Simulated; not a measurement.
The parent structure is CuI in the zinc blende structure (space group F-43m, No. 216).

```
CELL_PARAMETERS angstrom
      0.00000     2.96966     2.96966
      2.96966     0.00000     2.96966
      2.96966     2.96966     0.00000
ATOMIC_POSITIONS crystal
  Cu 0.00000 0.00000 0.00000
  I  0.25000 0.25000 0.25000
```

Cartesian axes are those of the cell as printed.

Computed with PBEsol (plane waves to 420 eV, PAW, spin-orbit coupling left out).

The change: every lattice vector is stretched by 1.00 %, atoms relaxed at fixed cell.

Predict the stress tensor and what it implies for the stiffness.

Stress of the strained cell less that of the base (GPa, compression positive):
```
  -1.36    0.00    0.00
   0.00   -1.36    0.00
   0.00    0.00   -1.36
```

Then B = −ΔP/(ΔV/V₀) with ΔV/V₀ = 0.0303 gives secant stiffness values (nonlinear terms included at this strain): B ≈ 45 GPa.

No phonon test of stability was made. All final runs are without spin polarisation.

The program is a code for electronic structure.
